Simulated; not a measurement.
Start from TlBr in the CsCl type structure (space group Pm-3m, No. 221; a = 4.053 Å). Axes: x, y, z lie along the cube axes.

Calculations: PBE (PAW; 420 eV plane waves; spin-orbit coupling left out).

Strains are applied to the cell and any free atomic positions relax.

One change was made to it. Results:

```tsv
quantity	base	after
electron mass	0.18 mₑ along k, 0.24 mₑ across (at X)	0.17 mₑ along k, 0.24 mₑ across (at X)
smallest direct gap	1.99 eV	1.91 eV
```

Problem. Which change produced these results?
A. uniaxial strain ε_zz = −2.00 %
B. uniaxial strain ε_zz = −0.50 %
C. uniaxial strain ε_zz = +2.50 %

Solution. A, uniaxial strain ε_zz = −2.00 %. For comparison, the electron mass in the other runs: uniaxial strain ε_zz = −0.50 % gives 0.18 mₑ along k, 0.24 mₑ across (at X); uniaxial strain ε_zz = +2.50 % gives 0.19 mₑ along k, 0.25 mₑ across (at X).

With Tl present, leaving out spin-orbit coupling can change the band edges. Masses are band curvatures over ±0.01 Å⁻¹ around the edge. Along k means along the line from Γ to the band edge. Whether these cells are dynamically stable was not tested.
